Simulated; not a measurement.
Output of an unnamed-code run (abridged):

```
WARN basis.ecutwfc = 420 eV, the default
WARN dft: RAYON_NUM_THREADS=1 ignored (pool sized by the plan → 1); use --threads N
Pseudopotentials: kind: paw
Pseudopotential: Ag, paw, valence charge 19
Pseudopotential: Ga, paw, valence charge 13
Pseudopotential: S, paw, valence charge 6
Crystal: 8 atoms, lattice volume = 155.138 Å³
Basis set: ecut = 420 eV, 3001 PW (Γ), exchange–correlation on 90×90×90 points (8 copies of the dense FFT grid, shifted against one another)
Bands: 53, of which v1, the nominal top of the filled ones, is band 44 counted from 1 (43 counted from 0)
Symmetry: 8 space group operations
Space group: I-42d (ITA 122), of the structure as read, at distance tolerance 5.4e-5 Å
k-points: 40 of 343 (time reversal used)
Initial density: superposition of atomic densities (chi_scale 0.1, normalization cell, long waves kept (reshape's long-wave potential 0.00 eV rms))
Initial wavefunctions: pseudopotential atomic-orbital guess
Eigensolver: davidson
Functional: x = pbe(κ = 0.804, μ = 0.2195149727645171), c = pbe(β = 0.06672455060314922)
SCF iter   1: F=—  HF=-26358.910653 eV  |F-HF|=—  |Δ(HF+E_count)|=         —  Δρ=4.17e-2  dr2=1.68e0  ethr=3.10e-3  ⟨swp⟩=7.2  Hψ=8670  notcnv=0
all-band conjugate gradients solve this SCF's bands
preconditioner: auto → Resta (q_TF=auto, 2.482 Å⁻¹)
SCF iter   2: F=—  HF=-26358.621899 eV  |F-HF|=—  |Δ(HF+E_count)|=   2.89e-1  Δρ=2.19e-2  dr2=4.50e-1  ethr=1.91e-3  ⟨swp⟩=2.0  Hψ=2724  notcnv=0  defer=73
SCF iter   3: F=—  HF=-26358.543958 eV  |F-HF|=—  |Δ(HF+E_count)|=   7.79e-2  Δρ=5.81e-3  dr2=4.48e-2  ethr=5.12e-4  ⟨swp⟩=2.0  Hψ=3227  notcnv=0  defer=73
SCF iter   4: F=—  HF=-26358.537391 eV  |F-HF|=—  |Δ(HF+E_count)|=   6.57e-3  Δρ=2.15e-3  dr2=8.36e-3  ethr=5.10e-5  ⟨swp⟩=2.0  Hψ=3955  notcnv=0  defer=73
SCF iter   5: F=—  HF=-26358.539303 eV  |F-HF|=—  |Δ(HF+E_count)|=   1.91e-3  Δρ=8.04e-4  dr2=1.33e-3  ethr=9.50e-6  ⟨swp⟩=2.0  Hψ=3469  notcnv=0  defer=73
SCF iter   6: F=—  HF=-26358.540610 eV  |F-HF|=—  |Δ(HF+E_count)|=   1.31e-3  Δρ=5.41e-4  dr2=3.44e-4  ethr=1.51e-6  ⟨swp⟩=2.0  Hψ=3487  notcnv=0  defer=73
SCF iter   7: F=—  HF=-26358.540560 eV  |F-HF|=—  |Δ(HF+E_count)|=   4.96e-5  Δρ=1.11e-4  dr2=1.83e-5  ethr=3.91e-7  ⟨swp⟩=2.0  Hψ=3725  notcnv=0  defer=73
SCF iter   8: F=—  HF=-26358.540672 eV  |F-HF|=—  |Δ(HF+E_count)|=   1.11e-4  Δρ=3.18e-5  dr2=1.80e-6  ethr=2.08e-8  ⟨swp⟩=2.0  Hψ=3571  notcnv=0  defer=73
SCF iter   9: F=-26358.540674 eV  HF=-26358.540674 eV  |F-HF|=2.94e-9  |Δ(HF+E_count)|=   2.22e-6  Δρ=6.11e-6  dr2=8.94e-8  ethr=1.14e-10  ⟨swp⟩=10.9  Hψ=11184  notcnv=0
SCF 1 converged in 9 iterations: F = -26358.540674 eV  dr2 = 8.94e-8
SCF converged after 9 iterations
Free energy (F): -26358.540674 eV
Harris-Foulkes:  -26358.540674 eV  (|F-HF|=2.94e-9)
Internal energy: -26358.540330 eV  (E = F + TS)
E sigma→0 (E₀):  -26358.540502 eV
Entropy (-TS):   -0.000344 eV (-0.043 meV/atom)
Fermi energy:    9.656372 eV
--- Per-component energies (eV) ---
  E_band       = -808.132962
  E_kinetic    = 1592.885672
  E_local      = -9710.651609  (includes V_loc(G=0)·N_el)
  E_nonlocal   = 18.750792
  E_hartree    = 5000.250933
  E_xc         = -803.747148
  E_vxc        = -850.200444  (∫ρ·V_xc dr)
  E_paw        = -14332.325620  (= ΣΔE_a)
  E_vpaw       = -1859.429159  (= ΣTr[D̂ρ^β])
  E_aug_tail   = 0.000335  (compensation charges beyond the density's cutoff)
  E_ewald      = -8123.703684
  E_smearing   = -0.000344  (= −TS)
  E_closure    = -0.000000  (closes the sum)
  Σ components = -26358.540674   (vs F -26358.540674, Δ=0.00e0)
--- Forces (eV/Å), atoms counted from 1 ---
  atom   1  Ag    -0.00000000    -0.00000000     0.00000000
  atom   2  Ag    -0.00000000     0.00000000     0.00000000
  atom   3  Ga     0.00000000     0.00000000     0.00000000
  atom   4  Ga    -0.00000000    -0.00000000     0.00000000
  atom   5  S      0.00000000     1.59234760     0.00000000
  atom   6  S      0.00000000    -1.59234760     0.00000000
  atom   7  S     -1.59234760     0.00000000    -0.00000000
  atom   8  S      1.59234760     0.00000000     0.00000000
  max |Σ_I F_I| component: 2.22e-16 eV/Å
--- Stress (GPa, compression-positive) ---
       11.598528       0.000000      -0.000000
       -0.000000      11.598528       0.000000
       -0.000000       0.000000      10.578527
  P = ⅓ Tr σ = 11.2585 GPa (112.585 kbar)
  The stress holds the Pulay correction. Without it, at fixed plane waves, as pw.x and ABINIT print it: P = 11.2033 GPa
--- Band table (eV; the first three rows and the last of 40) ---
  k-point 0: bands = ["-82.3380", "-82.3378", "-45.8552", "-45.8523", "-45.8378", "-45.8378", "-45.8365", "-45.8365", "-6.2758", "-6.2758", "-6.2742", "-6.0656", "-6.0454", "-6.0454", "-5.9895", "-5.9773", "-5.9755", "-5.9552", "-5.5199", "-3.7171", [...]
  k-point 1: bands = ["-82.3380", "-82.3378", "-45.8550", "-45.8525", "-45.8377", "-45.8377", "-45.8366", "-45.8366", "-6.2832", "-6.2779", "-6.2685", "-6.0742", "-6.0634", "-6.0470", "-5.9877", "-5.9758", "-5.9754", "-5.9558", "-5.3799", "-3.8120", [...]
  k-point 2: bands = ["-82.3380", "-82.3379", "-45.8547", "-45.8529", "-45.8376", "-45.8375", "-45.8368", "-45.8367", "-6.2952", "-6.2842", "-6.2503", "-6.1225", "-6.0621", "-6.0508", "-5.9834", "-5.9754", "-5.9719", "-5.9581", "-5.0365", "-4.0314", [...]
  k-point 39: bands = ["-82.3379", "-82.3379", "-45.8538", "-45.8537", "-45.8380", "-45.8380", "-45.8363", "-45.8363", "-6.2867", "-6.2806", "-6.2140", "-6.2017", "-6.0375", "-6.0334", "-5.9909", "-5.9900", "-5.9588", "-5.9585", "-4.6741", [...]
```

The structure:

```xyz
8
Lattice="-2.6999 2.6999 5.3207 2.6999 -2.6999 5.3207 2.6999 2.6999 -5.3207" Properties=species:S:1:pos:R:3 pbc="T T T"
Ag     0.0000     2.6999     2.6603
Ag     0.0000     0.0000     0.0000
Ga     2.6999     0.0000     2.6603
Ga     0.0000     0.0000     5.3207
S      1.3499     1.3899    -1.3302
S      1.3499     1.3100     3.9905
S      4.0099     1.3499     1.3302
S     -1.3100     1.3499     6.6508
```

**Question.** Reconstruct the input of this run.

**Answer.** Other spellings and defaults could give the same log, and not every line can be read from it. The input that was run (DFT, PBE, plane waves, PAW files):

Unnamed-code input:
```yaml
# GaAgS2
crystal:
  lattice:
    - [-2.699893, 2.699893, 5.320662]
    - [2.699893, -2.699893, 5.320662]
    - [2.699893, 2.699893, -5.320662]
  atoms:
    - { symbol: Ag, position: [0.750000, 0.250000, 0.500000] }
    - { symbol: Ag, position: [0.000000, 0.000000, 0.000000] }
    - { symbol: Ga, position: [0.250000, 0.750000, 0.500000] }
    - { symbol: Ga, position: [0.500000, 0.500000, 0.000000] }
    - { symbol: S, position: [0.132400, 0.125000, 0.507400] }
    - { symbol: S, position: [0.617600, 0.625000, 0.492600] }
    - { symbol: S, position: [0.375000, 0.867600, 0.992600] }
    - { symbol: S, position: [0.875000, 0.382400, 0.007400] }
kpoints:
  mp_grid: { grid: [7, 7, 7] }
hamiltonian:
  xc: pbe
  pseudopotentials: { paw: { folder: ./paw }, kind: paw }
scf:
  occupations: { method: fermi_dirac, width: 0.1 }
output:
  forces: true
  eigenvalues: true
  stress: true
```

The starting cell was generated: these elements placed on a structure prototype, without a prior relaxation; it need not be a known phase or ordering of this composition. Its lattice was rescaled by a random factor within 2.5 % of one. With a pressure of about 11 GPa the cell is away from its equilibrium volume at this level. Forces in this geometry exceed 1 eV/Å. The unnamed code's pressure includes its estimate of the finite-basis (Pulay) stress.

The unnamed code is an electronic-structure program.
